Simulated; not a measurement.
# CoGe2, pressure series

Take CoGe2 (space group Cmce, No. 64; a = 10.757 Å, b = 5.592 Å, c = 5.590 Å; non-magnetic; a cell from a computed database, its experimental status unchecked) as the base.

Cell and atoms are relaxed at each pressure.

Calculations: unnamed code, PBEsol, PAW, cutoff 420 eV, without spin-orbit coupling.

Two rows of this table had their results exchanged by mistake.

| pressure | volume per atom (Å³) | shortest distance (Å) | band gap |
|---|---|---|---|
| pressure −2 GPa | 14.21 | 2.448 | zero |
| pressure −1 GPa | 14.11 | 2.442 | zero |
| pressure 0.3 GPa | 13.98 | 2.434 | zero |
| pressure 0.7 GPa | 13.94 | 2.432 | zero |
| pressure 1.5 GPa | 13.87 | 2.427 | zero |
| pressure 3 GPa | 13.20 | 2.385 | zero |
| pressure 5 GPa | 13.57 | 2.408 | zero |
| pressure 7.5 GPa | 13.38 | 2.396 | zero |
| pressure 10 GPa | 13.74 | 2.419 | zero |

Question: Which two?

Answer: The rows for pressure 3 GPa and pressure 10 GPa: the volume has to fall steadily with pressure, so 13.74 Å³ belongs to pressure 3 GPa and 13.20 Å³ to pressure 10 GPa.

Load acts through the strain it causes; cell and atoms are relaxed under it. Whether these cells are dynamically stable was not tested. Competing high-pressure phases were not computed. Seeded moments were not kept for the base. All final runs are without spin polarisation.
